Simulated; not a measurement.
For BaS3 (P-42₁m, No. 113), PBE0 (PAW) gives:

```
Property                    Value
-------------------  ------------
lattice parameter a       6.907 Å
lattice parameter c       4.207 Å
cohesive energy      3.78 eV/atom
```

Q: What does Hartree–Fock (PAW) give for the same quantities?

A: 
- lattice constant a: 7.208 Å (rises by 4.4 %)
- lattice parameter c: 4.465 Å (rises by 6.1 %)
- cohesive energy: 2.39 eV/atom (shrinks by 1.39 eV/atom)

Changes are worked out from the printed values.

Unless a cell is named, each level is at its own relaxed cell (PBE0 25.09, Hartree–Fock 29.00 Å³/atom).

The program's density-functional and Hartree–Fock values are scalar-relativistic unless marked +SOC, with PAW data made under PBE.

The program is an electronic-structure code.
